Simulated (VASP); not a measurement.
GaAs: energy against strain

GaAs (zinc blende, F-43m, 22.716 Å³/atom and stress up to 0.18 GPa in the relaxed cell, cube axes along x, y and z) under an equal strain ε along x and y, with z held. r2SCAN in VASP (plane waves, PAW), 480 eV, 10×10×10 Γ-centred mesh, Gaussian smearing 0.05 eV; ions are relaxed, or left where forces stay under 0.02 eV/Å, within the symmetry of each cell.

Here s stands for strain and y for E less E0.

| strain (%) | E less E0 (meV/atom) |
|---|---|
| -3.00 | ? |
| -1.50 | 6.38 |
| -1.00 | 2.95 |
| -0.50 | 0.79 |
| 0.00 | 0.00 |
| 0.50 | 0.33 |
| 1.00 | 1.80 |
| 1.50 | 4.38 |

Taking a parabola for y over the 7 complete rows: Least squares gives y = -0.026 - 0.6257·s + 2.4019·s². Residuals (row less fit): 0.063, -0.052, -0.097, 0.026, 0.068, 0.050, -0.060; standard error 0.083 (degrees of freedom: 4). Twice the quadratic coefficient over the volume, 2 × 2.4019 meV × 10⁴ × 0.1602 / 22.716 Å³, is the elastic constants 2(C11 + C12) = 339 ± 5 GPa (± standard error of the fit, which holds the terms cut off).

Question: Predict the withheld y at s = -3.00 from the fit, and compare with the calculation.

Answer: y = -0.026 - 0.6257 × (-3.0) + 2.4019 × (-3.0)² = 23.468 meV/atom. The calculation gives 24.87 meV/atom, 1.402 meV/atom above the prediction (5.6 % of the range of y in the table). The row lies outside the fitted rows, so this is an extrapolation. From the scatter of the fitted rows alone, a prediction at this place has a standard error of 0.317 meV/atom, so the miss is 4.4 times that.

A polynomial of degree 3 through the 12 other runs of the series gives 24.89 there, so most of the miss is curvature that the fit leaves out. Rows are the converged runs of the series near zero and its far end; series whose fitted rows scatter by over a few per cent of the range, as at a crossing or softening among them, aren't shown in this form, nor equations of state whose B0' disagrees with the runs' pressures. Most that stay on the fit to the last digits aren't either.
